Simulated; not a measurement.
The reference is ZrSe2 in the CdI2 type structure (space group P-3m1, No. 164; layered, stacked along the Cartesian z axis).

```
CELL_PARAMETERS angstrom
      3.73508     0.00000     0.00000
     -1.86754     3.23467     0.00000
      0.00000     0.00000     6.03154
ATOMIC_POSITIONS crystal
  Zr 0.00000 0.00000 0.00000
  Se 0.33333 0.66667 0.26507
  Se 0.66667 0.33333 0.73493
```

Cartesian axes are those of the cell as printed.

Method: DFT with PBE-D3(BJ), PAW potentials and a 420 eV plane-wave cutoff, spin-orbit coupling left out.

For the base:

- Pressure: 0.0 GPa

One thing is altered: the cell is stretched by 3.00 % along x with no lateral relaxation, atoms relaxed at fixed cell.

What happens to the pressure?

The pressure (mean of the normal stresses, compression positive) goes from zero to -1.3 GPa.

How does this affect the energy relative to the base?

The energy grows by 7.2 meV/atom.

The cells carry an imposed strain or load. No phonon test of stability was made. The final runs are not spin-polarised. Gaps under 0.05 eV, about the width of the smearing, are given as zero.
